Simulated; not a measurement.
CsPbCl3: point defects

The parent structure is a 10-atom supercell of CsPbCl3 in the cubic perovskite structure (space group Pm-3m, No. 221) at its relaxed geometry.

```
CELL_PARAMETERS angstrom
      5.61876    -5.61876     0.00000
      0.00000     5.61876    -5.61876
      0.00000     5.61876     5.61876
ATOMIC_POSITIONS crystal
  Cs 0.00000 0.00000 0.00000
  Cs 0.00000 0.50000 0.50000
  Pb 0.50000 0.25000 0.75000
  Pb 0.50000 0.75000 0.25000
  Cl 0.00000 0.00000 0.50000
  Cl 0.00000 0.50000 0.00000
  Cl 0.50000 0.50000 0.50000
  Cl 0.50000 0.00000 0.00000
  Cl 0.50000 0.00000 0.50000
  Cl 0.50000 0.50000 0.00000
```

One neutral defect a cell, atoms relaxed at fixed cell.

All numbers come from Kohn–Sham DFT with the PBEsol functional, run with PAW and 420 eV plane waves, scalar-relativistic without spin-orbit coupling, earlier PAW set.

| variant | pressure | largest displacement of a host atom from its site in the perfect cell |
|---|---|---|
| perfect supercell | 0.0 GPa | – |
| Pb on a Cs site (antisite), symmetric start | -0.7 GPa | 0.00 Å |
| Li interstitial (started 2.39 Å from the nearest host atom), symmetric start | 1.3 GPa | 1.10 Å |
| Pb on a Cl site (antisite) | 0.7 GPa | 2.28 Å |
| H interstitial (started 2.39 Å from the nearest host atom) | -0.4 GPa | 0.61 Å |
| Pb vacancy | -0.9 GPa | 0.58 Å |

Other magnetic orders, which the real material may have, were not ruled out. The cell is small, so the values are those of an ordered compound at a high defect concentration; dilute-limit values will differ. The mesh was chosen for an insulator and is coarse for the gapless case. Defects with a symmetric start kept the site's symmetry and may sit on a saddle; the others started slightly shaken. Seeded moments were not kept for Li interstitial (started 2.39 Å from the nearest host atom) and Pb vacancy. Many cubic perovskites are stable only at high temperature; tilts and polar distortions were not tested. This is not the structure that CsPbCl3 has at room temperature and ambient pressure.
